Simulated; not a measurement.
# Response to strain in Ce

The reference is Ce in the fcc (Cu type) structure (space group Fm-3m, No. 225; relaxed with 0.1 eV smearing).

```
CELL_PARAMETERS angstrom
      0.00000     2.37538     2.37538
      2.37538     0.00000     2.37538
      2.37538     2.37538     0.00000
ATOMIC_POSITIONS crystal
  Ce 0.00000 0.00000 0.00000
```

Strains are applied to the cell and any free atomic positions relax.

All numbers come from Kohn–Sham DFT with the PBE functional, run with PAW and 420 eV plane waves, no spin-orbit coupling, earlier PAW set.

Notes on the quantities. energy relative to the base: free energy F.

```csv
isotropic strain (%),energy relative to the base (meV/atom)
-4.66,68.0
-1.95,?
-0.61,1.0
0,0.0
0.86,1.9
```

Problem. Fit ΔE = Aε² + Bε³ (ε in %) to the rows shown and predict the withheld row.

Solution. Least squares on the printed values gives A = 2.65 and B = -0.10 meV/atom (largest residual 0.0 meV/atom); this predicts 10.8 meV/atom, and the run gives 10.8 meV/atom, in agreement.

The 4f electrons are in the valence with no U and their state was not checked, so volumes and moments can be off. Stability against distortions was not tested. Starting moments died away, wholly or in part, for the base; another magnetic solution may exist. All final runs are without spin polarisation.
